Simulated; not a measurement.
A 71-atom cell of Ta vacancy in epsilon TaN, charge 0, off equilibrium (a step of a relaxation). The numbers are results of PBE, PAW (plane waves to 420 eV), not measurements. 4×4×4 Γ-centred k-points, no spin polarisation. The relaxation began from host sites. No random moves were made, so the site's symmetry is held.

```
71
Lattice="10.455 0.000 0.000 -5.227 9.054 0.000 0.000 0.000 8.764" Properties=species:S:1:pos:R:3 pbc="T T T"
Ta    -0.020     0.029    -0.003
Ta     2.577     1.573     1.461
N     -1.070     1.749    -0.048
N      2.036     0.019     0.013
N      1.634     2.726    -0.048
Ta    -0.020     0.029     2.924
Ta     0.000     3.018     4.307
Ta     2.626     1.514     4.383
N     -1.070     1.749     2.969
N      2.036     0.019     2.909
N      1.634     2.726     2.969
Ta    -0.005     0.003     5.843
Ta     0.000     3.018     7.378
Ta     2.626     1.514     7.303
N     -1.020     1.782     5.843
N      2.043     0.001     5.843
N      1.580     2.753     5.843
Ta    -2.578     4.530    -0.003
Ta    -2.622     7.550     1.461
Ta    -0.037     5.972     1.461
N     -3.634     6.297    -0.004
N     -0.564     4.579    -0.048
N     -1.031     7.286     0.006
Ta    -2.578     4.530     2.924
Ta    -2.621     7.554     4.379
Ta    -0.010     6.044     4.383
N     -3.634     6.297     2.925
N     -0.564     4.579     2.969
N     -1.031     7.286     2.915
Ta    -2.608     4.530     5.843
Ta    -2.621     7.554     7.307
Ta    -0.010     6.044     7.303
N     -3.641     6.304     5.843
N     -0.560     4.519     5.843
N     -1.039     7.289     5.843
Ta     5.227     0.000     0.008
Ta     5.236     3.023     1.461
Ta     7.915     1.509     1.461
N      4.212     1.777     0.006
N      7.274    -0.009     0.006
N      6.840     2.755     0.013
Ta     5.227     0.000     2.913
Ta     5.239     3.020     4.379
Ta     7.839     1.496     4.383
N      4.212     1.777     2.915
N      7.274    -0.009     2.915
N      6.840     2.755     2.909
Ta     5.227     0.000     5.843
Ta     5.239     3.020     7.307
Ta     7.839     1.496     7.303
N      4.218     1.782     5.843
N      7.275    -0.017     5.843
N      6.820     2.757     5.843
Ta     2.598     4.495    -0.003
Ta     2.614     7.535     1.461
Ta     5.227     6.036     1.461
N      1.579     6.280     0.013
N      4.657     4.526    -0.004
N      4.204     7.285    -0.004
Ta     2.598     4.495     2.924
Ta     2.609     7.534     4.379
Ta     5.227     6.036     4.381
N      1.579     6.280     2.909
N      4.657     4.526     2.925
N      4.204     7.285     2.925
Ta     2.614     4.521     5.843
Ta     2.609     7.534     7.307
Ta     5.227     6.036     7.305
N      1.591     6.296     5.843
N      4.666     4.528     5.843
N      4.202     7.276     5.843
```

Task: Which atoms (counted from 1) feel the largest forces, and how much energy is released by the end of this relaxation?

Result: 
```tsv
atom	Fx	Fy	Fz	size (eV/Å)
N15	-0.04	-0.17	0.00	0.17
N17	0.16	0.05	0.00	0.17
N34	-0.13	0.11	0.00	0.17
```
Relaxation lowers the energy by 0.009 eV.
